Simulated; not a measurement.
**(Al,Ga)N alloys, zinc blende start, 54-atom cells**

Cells and atoms relaxed. Order is of the mixed sites (0 random, negative unlike neighbours favoured); cells of high symmetry are ordered arrangements. Enthalpies are against end members in the zinc blende type. AlN and GaN need not be stable in the zinc blende type, so that mixing against the stable forms can cost more.

The numbers are results of PBE (plane waves to 420 eV, PAW), not measurements. No spin–orbit coupling; PBE gaps are too small against experiment.

```
site fractions      space group  order in the first shell  volume (Å³/atom)  mixing enthalpy (meV a site of the first mixed sublattice)  PBE gap (eV)
------------------  -----------  ------------------------  ----------------  ----------------------------------------------------------  ------------
Al 0.519, Ga 0.481           P1                     -0.14                 …                                                           4             …
Al 0.704, Ga 0.296           P1                     -0.01             10.98                                                           6          3.08
Al 0.741, Ga 0.259           P1                      0.00             10.94                                                           5          3.17
```

Problem. What belongs in the gaps?

Solution. 
- Al 0.519, Ga 0.481, PBE gap (eV): 2.69
- Al 0.519, Ga 0.481, volume (Å³/atom): 11.18
